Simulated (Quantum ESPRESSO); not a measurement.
## A short convergence ladder for WO3 (Pm-3m, 4 atoms in the cell)

```xyz
4
Lattice="3.7948 0.0000 0.0000 0.0000 3.7948 0.0000 0.0000 0.0000 3.7948" Properties=species:S:1:pos:R:3 pbc="T T T"
W      0.0000     0.0000     0.0000
O      0.0000     0.0000     1.8974
O      1.8974     0.0000     0.0000
O      0.0000     1.8974     0.0000
```

Base method: LDA (PW92), PseudoDojo standard norm-conserving (LDA) pseudopotentials (plane waves; Quantum ESPRESSO).

Base settings: ecutwfc = 85 Ry; occupations = fixed; potentials = {W: W.upf, O: O.upf}; K_POINTS = automatic 5 5 5 0 0 0; nbnd = 20; conv_thr = 1e-11 Ry; mixing_beta = 0.4.

**Zone-centre phonons against the cutoff**

In this ladder: ph.x.tr2_ph = 1e-14; ph.x.fildyn = dyn.G; ph.x.epsil = true; dynmat.x.fildyn = dyn.G; dynmat.x.asr = simple.

The mesh stays at the base's, so the ladder's end is converged at best in this setting alone. A Γ-centred 5 × 5 × 5 mesh is coarse for the Born charges and ε∞ of a cell with so small a gap: read their change with the cutoff, not their absolute values, which are likely well too large.

The cell is the ideal cubic parent structure, with the atoms held on their sites by symmetry. WO3 at ambient conditions has tilted octahedra and off-centre W, so these values aren't those of the real material. Frequencies are those of the unrelaxed cell, without the LO-TO term of polar crystals.

Only quantities that move along the ladder and can be compared are tabulated.

```tsv
ecutwfc	highest zone-centre frequency (cm⁻¹)	lowest optical frequency (cm⁻¹)	largest Born charge (mean of the diagonal) (e)	mean ε∞
42 Ry	548.6	215.7	16.197	13.739
51 Ry	569.0	192.8	15.918	13.340
72 Ry	558.1	197.6	15.866	13.260
85 Ry	557.9	197.3	15.863	13.256
```

Coarsest ecutwfc that holds the lowest optical frequency within 1 cm⁻¹ of the last step, with all finer ones: 72 Ry; the step before is off by 4.6 cm⁻¹.

Coarsest ecutwfc that holds the largest Born charge (mean of the diagonal) within 0.05 e of the last step, with all finer ones: 72 Ry; the step before is off by 0.055 e.

Coarsest ecutwfc that holds the mean ε∞ within 0.05 of the last step, with all finer ones: 72 Ry; the step before is off by 0.084.

On the base run: the starting cell comes from a database of computed structures (which also holds hypothetical and non-ambient phases and stackings), without a prior relaxation at this level. Its lattice was rescaled by up to half a per cent. In the base run, with a pressure of about -5 GPa the cell is away from its equilibrium volume at this level.
